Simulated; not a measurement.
**A computed series for ZrSe2: response to strain**

Base system: ZrSe2 in the CdI2 type structure (space group P-3m1, No. 164; a = 3.7351 Å, c = 6.0315 Å; layered, stacked along the Cartesian z axis). Axes: x lies along a and z along c of the hexagonal cell.

Strains are applied to the cell and any free atomic positions relax.

All numbers come from Kohn–Sham DFT with the PBE-D3(BJ) functional, run with PAW and 420 eV plane waves, no SOC.

Notes on the quantities. energy relative to the base: free energy F; pressure: mean of the normal stresses, compression positive.

```
variant                         energy relative to the base  shortest interatomic distance  pressure  band gap
------------------------------  ---------------------------  -----------------------------  --------  --------
base                                             0 meV/atom                        2.684 Å   0.0 GPa      zero
uniaxial strain ε_xx = −3.00 %                +7.8 meV/atom                        2.667 Å   1.5 GPa      zero
uniaxial strain ε_xx = −2.50 %                +5.4 meV/atom                        2.670 Å   1.2 GPa      zero
uniaxial strain ε_xx = −2.00 %                +3.5 meV/atom                              …   1.0 GPa      zero
uniaxial strain ε_xx = −1.50 %                +1.9 meV/atom                        2.676 Å   0.7 GPa      zero
uniaxial strain ε_xx = −1.00 %                            …                        2.678 Å   0.5 GPa      zero
uniaxial strain ε_xx = −0.50 %                +0.2 meV/atom                        2.681 Å   0.2 GPa      zero
uniaxial strain ε_xx = +0.50 %                +0.2 meV/atom                        2.684 Å  -0.2 GPa      zero
uniaxial strain ε_xx = +2.00 %                +3.2 meV/atom                        2.683 Å  -0.9 GPa   0.07 eV
uniaxial strain ε_xx = +3.00 %                +7.2 meV/atom                        2.682 Å  -1.3 GPa   0.09 eV
```

Problem. Some entries are withheld; estimate them.

Solution. 
- uniaxial strain ε_xx = −2.00 %, shortest interatomic distance: 2.673 Å
- uniaxial strain ε_xx = −1.00 %, energy relative to the base: +0.9 meV/atom

No phonon test of stability was made. The final runs are not spin-polarised. Gaps under 0.05 eV, about the width of the smearing, are given as zero. A zero or small gap of ZrSe2 can be the functional's error rather than a property of the material.
